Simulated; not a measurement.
Start from AlP in the zinc blende structure (space group F-43m, No. 216; a = 5.508 Å). Axes: x, y, z lie along the cube axes.

Method: PBE, scalar-relativistic without spin-orbit coupling.

Strains are applied to the cell and any free atomic positions relax; under stress the whole cell relaxes.

One change was made to it. Results:

```json
[
 {"quantity": "smallest direct gap", "base": "3.09 eV", "after": "2.88 eV"},
 {"quantity": "valence-band top at Γ (three highest levels, from the VBM)", "base": "0.00, 0.00, 0.00 eV", "after": "0.00, -0.15, -0.27 eV"},
 {"quantity": "band gap", "base": "1.63 eV", "after": "1.43 eV"}
]
```

**Question.** Which of these changes matches the shifts?
(A) strain tensor (xx, yy, zz, yz, xz, xy) = (+0.85, +0.83, −1.17, +0.52, −0.42, −1.16) %
(B) uniaxial stress, 2 GPa tension along z
(C) uniaxial strain ε_yy = −2.10 %
(D) tensor shear ε_xz = +1.71 %
(E) strain tensor (xx, yy, zz, yz, xz, xy) = (+0.51, −1.18, +3.42, +0.27, +0.52, +0.84) %

**Answer.** D, tensor shear ε_xz = +1.71 %. For comparison, the valence-band top at Γ in the other runs: strain tensor (xx, yy, zz, yz, xz, xy) = (+0.51, −1.18, +3.42, +0.27, +0.52, +0.84) % gives 0.00, -0.14, -0.27 eV; uniaxial strain ε_yy = −2.10 % gives 0.00, -0.10, -0.10 eV; strain tensor (xx, yy, zz, yz, xz, xy) = (+0.85, +0.83, −1.17, +0.52, −0.42, −1.16) % gives 0.00, -0.02, -0.20 eV; uniaxial stress, 2 GPa tension along z gives 0.00, 0.00, -0.14 eV.

Beyond what the load breaks, stability against distortions was not tested.
